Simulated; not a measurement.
Consider a periodic stack without vacuum, theta TaN (0 0 1) on silicon (1 1 1) (film strained to the substrate, faces as cut): substrate slab Si40, film Ta28N21, surface cells [[0, -2], [2, -2]] and [[-3, -1], [-2, -3]], film strained by -0.9 and -0.9 %, faces Si/Si and Ta/Ta as cut (like faces can put a slab off its formula). Its start:

```
CELL_PARAMETERS angstrom
      7.73575     0.00000    -0.02281
      3.86787     6.69935    -0.03263
     -2.33636    -0.08595    26.19673
ATOMIC_POSITIONS crystal
  Si 0.56276 0.94161 0.05420
  Si 0.10241 0.95443 0.08015
  Si 0.63623 0.41766 0.05424
  Si 0.08991 0.49136 0.05506
  Si 0.99580 0.24837 0.03881
  Si 0.42571 0.28225 0.04070
  Si 0.89084 0.85535 0.03931
  Si 0.38513 0.74895 0.03912
  Si 0.31180 0.61593 0.18791
  Si 0.80259 0.62401 0.18488
  Si 0.30523 0.13146 0.18796
  Si 0.79460 0.12575 0.18722
  Si 0.62063 0.95329 0.15302
  Si 0.13082 0.95730 0.16757
  Si 0.63415 0.45155 0.15306
  Si 0.12461 0.46449 0.15374
  Si 0.00499 0.29560 0.30748
  Si 0.50955 0.29482 0.30955
  Si 0.00493 0.79683 0.30741
  Si 0.50865 0.79570 0.30910
  Si 0.33359 0.62593 0.27871
  Si 0.82981 0.62829 0.27672
  Si 0.33263 0.12945 0.27872
  Si 0.82836 0.12874 0.27751
  Si 0.70723 0.97145 0.43464
  Si 0.21154 0.96193 0.42873
  Si 0.71757 0.47067 0.43352
  Si 0.20898 0.46677 0.42101
  Si 0.03250 0.29645 0.39807
  Si 0.54421 0.29771 0.40008
  Si 0.02696 0.80525 0.39779
  Si 0.53823 0.79979 0.40063
  Si 0.43478 0.59889 0.54664
  Si 0.94617 0.68455 0.54597
  Si 0.33532 0.17527 0.54904
  Si 0.91906 0.14794 0.54755
  Si 0.69756 0.02331 0.54101
  Si 0.24325 0.93924 0.52106
  Si 0.77460 0.48893 0.53430
  Si 0.23995 0.47195 0.50890
  Ta 0.54573 0.07899 0.63160
  Ta 0.10848 0.22571 0.62427
  Ta 0.39039 0.80289 0.62705
  Ta 0.96562 0.93226 0.62473
  Ta 0.25447 0.50765 0.62102
  Ta 0.82148 0.64944 0.62737
  Ta 0.68202 0.36538 0.62298
  N  0.36129 0.03859 0.68361
  N  0.93644 0.17555 0.68089
  N  0.22361 0.74437 0.68057
  N  0.79975 0.88697 0.68399
  N  0.08013 0.46299 0.68049
  N  0.64700 0.60297 0.68183
  N  0.50661 0.32420 0.68084
  Ta 0.57258 0.08441 0.73971
  Ta 0.14097 0.22836 0.73756
  Ta 0.42869 0.79702 0.73826
  Ta 0.00369 0.93966 0.73776
  Ta 0.28602 0.51098 0.73659
  Ta 0.85870 0.65180 0.73832
  Ta 0.71504 0.36679 0.73682
  N  0.39718 0.03867 0.79408
  N  0.97005 0.17912 0.79356
  N  0.25506 0.75056 0.79359
  N  0.82859 0.89409 0.79405
  N  0.11423 0.46527 0.79364
  N  0.68385 0.60742 0.79341
  N  0.53985 0.32373 0.79370
  Ta 0.60722 0.08454 0.85036
  Ta 0.17562 0.22978 0.85003
  Ta 0.46053 0.80220 0.84882
  Ta 0.03475 0.94347 0.85067
  Ta 0.32021 0.51617 0.84979
  Ta 0.89324 0.65786 0.84889
  Ta 0.74831 0.36990 0.84845
  N  0.43007 0.04464 0.90576
  N  0.00319 0.18050 0.90639
  N  0.28660 0.75792 0.90644
  N  0.86438 0.89656 0.90667
  N  0.15042 0.46676 0.90567
  N  0.71734 0.61179 0.90320
  N  0.57169 0.32418 0.90543
  Ta 0.63944 0.08720 0.96351
  Ta 0.20912 0.23540 0.96345
  Ta 0.49822 0.80734 0.95894
  Ta 0.06927 0.94735 0.96732
  Ta 0.35625 0.51807 0.96334
  Ta 0.92778 0.65424 0.95926
  Ta 0.77395 0.37734 0.95842
```

The start was prepared with a machine-learned potential, and the result is one local minimum, with the in-plane cell held and forces under 0.04 eV/Å; the film can end far from its bulk form.

Level of theory: PBE (plane waves to 420 eV, PAW). No spin–orbit coupling; the runs are not spin-polarised; PBE gaps are too small against experiment. Its k-point mesh 4×4×1, Fermi–Dirac width 0.05 eV.

Problem. Predict the relaxed interface.

Solution. 
```
Item                                                                                       Result
--------------------------------------------------------------------------------  ---------------
interface area                                                                            51.8 Å²
period                                                                                    26.00 Å
gaps between the outermost planes at the two interfaces                           2.08 and 2.04 Å
Si–Ta contacts across the interfaces within 1.22 times the sum of covalent radii  41, mean 2.85 Å
```
